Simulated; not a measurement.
```
CELL_PARAMETERS angstrom
      8.64797     0.00022     0.12593
      0.00033     8.64874    -0.03883
     -1.29706     0.73319    29.39684
ATOMIC_POSITIONS crystal
  Si 0.83472 0.58347 0.08814
  Si 0.43225 0.77824 0.08737
  Si 0.62925 0.17519 0.07958
  Si 0.24353 0.37933 0.07752
  Si 0.01732 0.96953 0.07850
  Si 0.64674 0.71898 0.04397
  Si 0.19451 0.80010 0.04710
  Si 0.47792 0.34575 0.03098
  Si 0.06177 0.55780 0.04741
  Si 0.76835 0.99439 0.03430
  Si 0.94812 0.26955 0.17362
  Si 0.54815 0.46443 0.17682
  Si 0.73537 0.87957 0.17742
  Si 0.33118 0.07558 0.17472
  Si 0.14584 0.67147 0.17450
  Si 0.74071 0.36817 0.12862
  Si 0.34765 0.56358 0.13005
  Si 0.52911 0.98275 0.13057
  Si 0.13416 0.17359 0.12266
  Si 0.93165 0.78297 0.13290
  Si 0.85027 0.56465 0.26731
  Si 0.45070 0.76612 0.26902
  Si 0.64987 0.16497 0.26888
  Si 0.25215 0.36831 0.26805
  Si 0.05136 0.96475 0.26836
  Si 0.64486 0.66934 0.22209
  Si 0.24688 0.86791 0.22172
  Si 0.44416 0.26607 0.22227
  Si 0.04741 0.46887 0.22071
  Si 0.84805 0.07281 0.22252
  Si 0.96005 0.26254 0.35916
  Si 0.56004 0.46021 0.36333
  Si 0.76240 0.85329 0.36156
  Si 0.35980 0.06316 0.36153
  Si 0.15757 0.65672 0.36057
  Si 0.75119 0.36454 0.31464
  Si 0.35644 0.56279 0.31555
  Si 0.55725 0.96135 0.31594
  Si 0.15736 0.16470 0.31387
  Si 0.95492 0.75946 0.31393
  Si 0.87877 0.55325 0.45868
  Si 0.46068 0.75495 0.45235
  Si 0.68272 0.15288 0.45070
  Si 0.25749 0.35705 0.45685
  Si 0.07063 0.95493 0.45331
  Si 0.66892 0.65449 0.41086
  Si 0.26001 0.85564 0.40546
  Si 0.46139 0.25774 0.41038
  Si 0.06036 0.45614 0.40745
  Si 0.87192 0.05608 0.40420
  Si 0.93103 0.10993 0.53972
  Si 0.55449 0.40345 0.53018
  Si 0.71637 0.77076 0.54232
  Si 0.43861 0.12881 0.53974
  Si 0.22741 0.78928 0.53970
  Si 0.79317 0.33476 0.50179
  Si 0.35509 0.56351 0.50149
  Si 0.57746 0.95250 0.49591
  Si 0.17974 0.14070 0.50396
  Si 0.96895 0.76630 0.50481
  N  0.21616 0.56621 0.67760
  N  0.71576 0.56674 0.67732
  N  0.46672 0.81650 0.67668
  N  0.96641 0.81607 0.67555
  N  0.21616 0.06701 0.67591
  N  0.71612 0.06716 0.67739
  N  0.46650 0.31676 0.67916
  N  0.96565 0.31670 0.67780
  N  0.45616 0.57307 0.60928
  N  0.95913 0.56755 0.60502
  N  0.71308 0.82595 0.60244
  N  0.20855 0.81389 0.60207
  N  0.45631 0.07372 0.60020
  N  0.95918 0.07992 0.60219
  N  0.71273 0.31733 0.60911
  N  0.20808 0.32482 0.60555
  N  0.23107 0.55671 0.81955
  N  0.73068 0.55665 0.82006
  N  0.48047 0.80727 0.81974
  N  0.97996 0.80715 0.81893
  N  0.23022 0.05721 0.81926
  N  0.73000 0.05663 0.82101
  N  0.48101 0.30715 0.82180
  N  0.98056 0.30696 0.81967
  N  0.47322 0.56187 0.75023
  N  0.97337 0.56174 0.74932
  N  0.72328 0.81172 0.74837
  N  0.22294 0.81215 0.74784
  N  0.47359 0.06150 0.74896
  N  0.97372 0.06114 0.74855
  N  0.72378 0.31155 0.75058
  N  0.22352 0.31165 0.75026
  N  0.24844 0.54815 0.96217
  N  0.75044 0.54255 0.96242
  N  0.48692 0.80369 0.96235
  N  0.99155 0.79675 0.96143
  N  0.24309 0.04977 0.96301
  N  0.75049 0.04639 0.97335
  N  0.48888 0.29111 0.97020
  N  0.99550 0.29570 0.96422
  N  0.48864 0.55215 0.89377
  N  0.98899 0.55238 0.89091
  N  0.73798 0.80137 0.89221
  N  0.23688 0.80241 0.89073
  N  0.48703 0.05202 0.89315
  N  0.98728 0.05083 0.89260
  N  0.73793 0.30115 0.89396
  N  0.23748 0.30310 0.89288
  Ti 0.46915 0.57001 0.67987
  Ti 0.96225 0.57055 0.67857
  Ti 0.71611 0.81848 0.67618
  Ti 0.21767 0.82069 0.67641
  Ti 0.46629 0.06366 0.67699
  Ti 0.96559 0.06286 0.67646
  Ti 0.71424 0.31342 0.67941
  Ti 0.21864 0.31186 0.67909
  Ti 0.21082 0.55661 0.61008
  Ti 0.70291 0.55510 0.60701
  Ti 0.45876 0.80569 0.60872
  Ti 0.96414 0.79861 0.60642
  Ti 0.20509 0.09332 0.60673
  Ti 0.71119 0.08362 0.60959
  Ti 0.45953 0.33439 0.61063
  Ti 0.95856 0.33527 0.61014
  Ti 0.48027 0.55711 0.82034
  Ti 0.98234 0.55575 0.82022
  Ti 0.73206 0.80771 0.82051
  Ti 0.22762 0.80570 0.81974
  Ti 0.48098 0.05723 0.82184
  Ti 0.98095 0.05801 0.82114
  Ti 0.73018 0.30549 0.82205
  Ti 0.23092 0.30839 0.82135
  Ti 0.22181 0.56044 0.74869
  Ti 0.72481 0.56123 0.74949
  Ti 0.47363 0.81319 0.74803
  Ti 0.97310 0.81095 0.74766
  Ti 0.22277 0.06292 0.74789
  Ti 0.72334 0.06222 0.74825
  Ti 0.47277 0.31059 0.74990
  Ti 0.97472 0.31230 0.74887
  Ti 0.49744 0.56225 0.96539
  Ti 0.99628 0.54571 0.96056
  Ti 0.75189 0.78465 0.96122
  Ti 0.24031 0.79312 0.96072
  Ti 0.47748 0.03955 0.96027
  Ti 0.00537 0.04524 0.96012
  Ti 0.75861 0.30760 0.96088
  Ti 0.23289 0.30313 0.96011
  Ti 0.24344 0.55606 0.89068
  Ti 0.73483 0.55323 0.89083
  Ti 0.48770 0.80334 0.89136
  Ti 0.98603 0.80083 0.89015
  Ti 0.23909 0.04872 0.89066
  Ti 0.73520 0.04957 0.89206
  Ti 0.48908 0.30288 0.89316
  Ti 0.98562 0.30155 0.89072
```

The first 60 atoms are the substrate (Si), the rest the film (TiN-rs).

The numbers are results of PBE (plane waves to 420 eV, PAW), not measurements. Spin–orbit coupling is left out; the runs are not spin-polarised; PBE gaps are too small against experiment. Its k-point mesh 3×3×1, Fermi–Dirac width 0.05 eV.

Question: Describe the bonding at the interfaces and give the barriers.

Answer: A periodic stack without vacuum, rock-salt TiN (0 0 1) on silicon (0 0 1) (film strained to the substrate, started from cuts of the bulks and a machine-learned relaxation): substrate slab Si60, film N48Ti48, surface cells [[-3, -1], [-1, -2]] and [[0, -2], [4, 2]], film strained by +1.8 and +1.8 %, outermost planes Si/Si and NTi/NTi as cut, which need not be the usual terminations and can put a slab off its formula.
| Item | Result |
|---|---|
| interface area | 74.8 Å² |
| period | 29.42 Å |
| gaps between the outermost planes at the two interfaces | 1.70 and 1.70 Å |
| Si–Ti contacts across the interfaces within 1.22 times the sum of covalent radii | 26, mean 2.89 Å |
| N–Si contacts across the interfaces within 1.22 times the sum of covalent radii | 6, mean 1.85 Å |
| hole barrier (PBE, at the middle of a substrate layer that carries a field) | 0.20 eV |
| electron barrier (PBE, at the middle of a substrate layer that carries a field) | 0.41 eV |
| slope of the mean potential energy in the substrate | -1.5 MV/cm × e |
